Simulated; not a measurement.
# Si on the 1x1 (111) surface of fcc Cu, one in a 2x2 cell, started at the site 'hollow Cu-Cu-Cu over Cu at depth 2.1 Å'

All values below come from PBE (plane waves to 420 eV, PAW).

Set-up: 17 atoms, 6.2 Å thick at the start under the adsorbate (thin: gaps and levels are the slab's own); mesh 6x6x1; 0.1 eV smearing; dipole correction on; 8 atoms held, the rest relaxed; start symmetry kept, larger cells not searched; spin-polarised, no spin-orbit, no U, no dispersion correction. The starting moment vanished. At the end it is bonded to 3 Cu. In PBE this state lies 0.06 eV over the lowest of the starts that converged ('hollow Cu-Cu-Cu over Cu at depth 4.1 Å').

```json
{
 "adsorption_energy_against_bulk_silicon_per_atom": "0.76 eV",
 "work_function_of_the_top_face": "4.85 eV",
 "change_of_the_work_function": "0.075 eV",
 "change_of_the_step_from_the_bottom_to_the_top_vacuum_level_against_the_clean_slab": "0.026 eV",
 "energy_released_by_relaxation": "0.27 eV",
 "height of the binding atom over the mean of the host atoms within 0.3 Å of the top one": "1.681 Å",
 "magnetic_moment_of_the_cell": "0.00 μB",
 "nearest_host_atoms_of_the_binding_atom": "Cu at 2.30 Å, Cu at 2.30 Å, Cu at 2.30 Å",
 "largest_move_of_a_host_atom": "0.17 Å",
 "cost": "around 12 core-minutes (rough)"
}
```

A negative adsorption energy means that the adsorbate is more stable on the surface than in its reference.
